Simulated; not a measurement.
Consider a (0001) superlattice of 6 layers of MgO and 6 of ZnO (both in the wurtzite type), in-plane lattice that of GaN strained by -3 %; the cell holds Mg6O12Zn6 (MgO held in this type, which need not be the stable form). Offsets are the edge of ZnO less that of MgO.

Values marked by level come from PBE (plane waves to 420 eV, PAW); HSE06 (plane waves to 420 eV, PAW); HSE06 with spin-orbit coupling (plane waves to 420 eV, PAW). Geometries and values that name no level are of the first. Values not marked SOC have no spin–orbit coupling; PBE gaps are too small against experiment. Its k-point mesh 9×9×1, Fermi–Dirac width 0.01 eV. HSE06 ran on meshes of its own (6×6×1, 9×9×4); its edges and gaps are taken over the mesh and over extra points off it, mostly where PBE has its edges.

Task: Predict its period, gap and band alignment.

Result: 
- period = 32.77 Å
- in-plane lattice vector = 3.122 Å
- strain of bulk ZnO held on this lattice, in plane and along the normal = -4.81 %, then +4.27 %
- PBE gap of the superlattice over the mesh and listed points off it = 0.91 eV
- slope of the mean potential energy in MgO = +3.1 MV/cm × e
- slope of the mean potential energy in ZnO = -2.9 MV/cm × e
- HSE06 gap of the superlattice over the mesh and listed points off it = 2.53 eV
- HSE06+SOC gap of the superlattice over the mesh and listed points off it = 2.52 eV
- valence offset, ZnO less MgO (PBE) = +1.37 eV
- valence offset, ZnO less MgO (HSE06 edges on the PBE line-up) = +1.36 eV
- conduction offset, ZnO less MgO (HSE06 edges on the PBE line-up) = -1.72 eV
- alignment (HSE06 edges on the PBE line-up) = type I (straddling)
